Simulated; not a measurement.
## Element substitutions in VN

Base system: VN in the rock salt structure (space group Fm-3m, No. 225; a = 4.117 Å).

Each row replaces one element on all its sites; cell and atoms are relaxed.

Method: PBE, no SOC, earlier PAW set.

```json
[
 {"variant": "base", "density": "6.18 g/cm³", "shortest interatomic distance": "2.058 Å"},
 {"variant": "V → Be", "density": "___", "shortest interatomic distance": "1.863 Å"},
 {"variant": "V → Nb", "density": "8.22 g/cm³", "shortest interatomic distance": "2.211 Å"},
 {"variant": "N → I", "density": "5.66 g/cm³", "shortest interatomic distance": "2.966 Å"},
 {"variant": "V → Ta", "density": "15.04 g/cm³", "shortest interatomic distance": "___"}
]
```

Task: Some entries are withheld; estimate them.

Result: 
- V → Be, density: 2.96 g/cm³
- V → Ta, shortest interatomic distance: 2.208 Å

Other magnetic orders, which the real material may have, were not ruled out. Stability against distortions was not tested. As relaxed here, BeN and VI are hypothetical phases, not in the database extracts checked. Starting moments died away, wholly or in part, for the base; another magnetic solution may exist. Spin-polarised in the final run: VI; the other runs are not. An odd electron count without spin: BeN. This is not the structure that TaN has at room temperature and ambient pressure.
